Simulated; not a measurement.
# Energy of CsCl-type CsCl less that of rock-salt CsCl, by level of theory

No measured value is used here.

```json
[
 {"level (code)": "PBE", "value (meV/atom)": "?"},
 {"level (code)": "PBEsol", "value (meV/atom)": "13"},
 {"level (code)": "HSE06", "value (meV/atom)": "40"},
 {"level (code)": "PBE0", "value (meV/atom)": "39"}
]
```

Q: What belongs in the gaps?

A: 
- PBE, value (meV/atom): 48

Values are at the level's own relaxed cell; PBE0 at the r²SCAN cell. The program's density-functional and Hartree–Fock values are scalar-relativistic unless marked +SOC, with PAW data made under PBE.

A positive value puts rock salt lower. Real CsCl takes the CsCl type at ambient conditions and turns to rock salt only on heating, so all four levels order the two phases wrongly.
